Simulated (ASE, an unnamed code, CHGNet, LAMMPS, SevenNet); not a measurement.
# L1₂ (Cu3Au-type) Cu3Au, enthalpy of formation

Reference value: -0.074 eV/atom (measured, 320 K, no zero-point or thermal correction; as tabulated in Nepal et al. (2019), arXiv:1905.09348).

```tsv
level (code)	value (eV/atom)	difference (eV/atom)
EAM u3 (LAMMPS)	-0.051	+0.023
EMT (ASE)	-0.010	+0.064
CHGNet 0.3.0 (CHGNet)	-0.037	+0.037
SevenNet-0 (SevenNet)	-0.019	+0.055
LDA (unnamed code)	-0.041	+0.033
PBE (unnamed code)	-0.041	+0.033
PBEsol (unnamed code)	-0.043	+0.031
PBE-D3(BJ) (unnamed code)	-0.031	+0.043
PBE-D4 (unnamed code)	-0.019	+0.055
rVV10 (unnamed code)	-0.022	+0.052
HSE06 (unnamed code)	-0.080	-0.006
PBE0 (unnamed code)	-0.068	+0.006
```

Leaving aside EAM u3, EMT, which can be fitted to such values or carry a doubt: Nearest, and too close to rank with a margin of 0.030 eV/atom (twice that across the reference) picked here for doubts on the reference and the settings, and for temperature and zero-point motion: PBE0 (+0.006 eV/atom), HSE06 (-0.006 eV/atom), PBEsol (+0.031 eV/atom), LDA (+0.033 eV/atom), PBE (+0.033 eV/atom). Farthest off: SevenNet-0 (+0.055 eV/atom), PBE-D4 (+0.055 eV/atom), rVV10 (+0.052 eV/atom).

The measured value isn't corrected to a static lattice, so vibrations enter the comparison.  Density-functional levels without +SOC have no spin–orbit coupling, which shifts binding energies of heavy elements. CHGNet 0.3.0: its training energies hold corrections fitted to measured formation enthalpies, but these act on compounds with anions such as oxides, not on Cu, Au or their alloys. HSE06 and PBE0: hybrids on metals are sensitive to the k mesh. Cu, Au and Cu3Au are non-magnetic, so runs without spin polarisation suffice. Each level is taken at its own relaxed cell. The unnamed code's density-functional and Hartree–Fock values are scalar-relativistic unless marked +SOC, with PAW data made under PBE.

Empirical potentials (EAM u3, EMT) are fitted to chosen data, which need not cover the solid at hand: agreement can be built in, and what lay outside the fit can be far off. Machine-learned potentials (CHGNet 0.3.0, SevenNet-0) are trained on DFT data, which may include these solids.

Differences are worked out from the printed values.

The unnamed code is an electronic-structure program.
